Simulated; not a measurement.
The parent structure is BN in the wurtzite structure (space group P6_3mc, No. 186; a = 2.555 Å, c = 4.225 Å).

Level of theory: PBE/PAW, scalar-relativistic without spin-orbit coupling.

Before the change:

```
Item                   Value
-------------------  -------
Smallest direct gap  8.23 eV
```

Perturbation: an isotropic linear strain of +1.20 %, atoms relaxed at fixed cell.

### Question
What does the calculation give for the mean deformation potential ΔEg/Δln V of the fundamental gap, which is indirect (Γ to K), over this strain?

### Answer
The mean deformation potential ΔEg/Δln V of the indirect gap amounts to +1.9 eV: this gap widens as the cell expands.

### Question
Predict the new energy relative to the base.

### Answer
The energy rises by 8.7 meV/atom.

### Question
What does the calculation give for the smallest direct gap after the change?

### Answer
The smallest direct gap falls by 0.175 eV to 8.06 eV.

Whether these cells are dynamically stable was not tested.
